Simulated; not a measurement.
A 48-atom cell of Fe on the W site in monolayer 1H WSe2, charge 0, off equilibrium (a step of a relaxation). These are PBE, PAW (plane waves to 420 eV) values and carry that method's errors. 3×3×1 Γ-centred k-points, spin-polarised from a moment of 2 μB. The relaxation began from host sites, with small random moves.

```
48
Lattice="13.281 0.000 0.000 -6.640 11.502 0.000 0.000 0.000 20.000" Properties=species:S:1:pos:R:3 pbc="T T T"
Fe     0.041     1.905     9.958
Se     1.633     0.905    11.671
Se     1.663     0.915     8.280
W     -1.616     4.780    10.039
Se     0.020     3.866    11.725
Se     0.050     3.819     8.351
W     -3.315     7.663    10.005
Se    -1.657     6.717    11.682
Se    -1.657     6.701     8.322
W     -4.957    10.597     9.986
Se    -3.317     9.593    11.678
Se    -3.321     9.579     8.329
W      3.355     1.930     9.953
Se     4.985     0.964    11.683
Se     4.981     0.953     8.329
W      1.639     4.741    10.022
Se     3.322     3.831    11.687
Se     3.312     3.838     8.320
W      0.005     7.661    10.002
Se     1.657     6.709    11.687
Se     1.654     6.716     8.322
W     -1.658    10.535    10.004
Se     0.007     9.581    11.675
Se     0.006     9.591     8.323
W      6.637     1.912     9.993
Se     8.304     0.955    11.671
Se     8.305     0.964     8.328
W      4.978     4.801    10.000
Se     6.646     3.829    11.674
Se     6.645     3.829     8.328
W      3.325     7.674    10.005
Se     4.979     6.704    11.685
Se     4.976     6.715     8.327
W      1.661    10.540     9.992
Se     3.323     9.593    11.681
Se     3.317     9.577     8.318
W      9.994     1.871    10.018
Se    11.669     0.928    11.661
Se    11.598     0.977     8.269
W      8.303     4.793     9.991
Se     9.966     3.836    11.671
Se     9.955     3.832     8.315
W      6.645     7.661     9.996
Se     8.297     6.718    11.679
Se     8.305     6.704     8.316
W      5.011    10.555     9.950
Se     6.646     9.584    11.671
Se     6.643     9.585     8.331
```

### Question
Which atoms (counted from 1) feel the largest forces, and how much energy is released by the end of this relaxation?

### Answer

```json
[
 {"atom": "W13", "Fx": "-0.79", "Fy": "-0.55", "Fz": "1.11", "size (eV/Å)": "1.47"},
 {"atom": "W16", "Fx": "0.63", "Fy": "1.18", "Fz": "-0.15", "size (eV/Å)": "1.35"},
 {"atom": "W10", "Fx": "-0.07", "Fy": "-1.21", "Fz": "0.01", "size (eV/Å)": "1.21"},
 {"atom": "Se2", "Fx": "0.37", "Fy": "1.03", "Fz": "-0.40", "size (eV/Å)": "1.17"},
 {"atom": "W46", "Fx": "-0.84", "Fy": "-0.03", "Fz": "0.60", "size (eV/Å)": "1.04"},
 {"atom": "W4", "Fx": "-0.21", "Fy": "0.27", "Fz": "-0.67", "size (eV/Å)": "0.75"}
]
```
Relaxation lowers the energy by 0.76 eV.
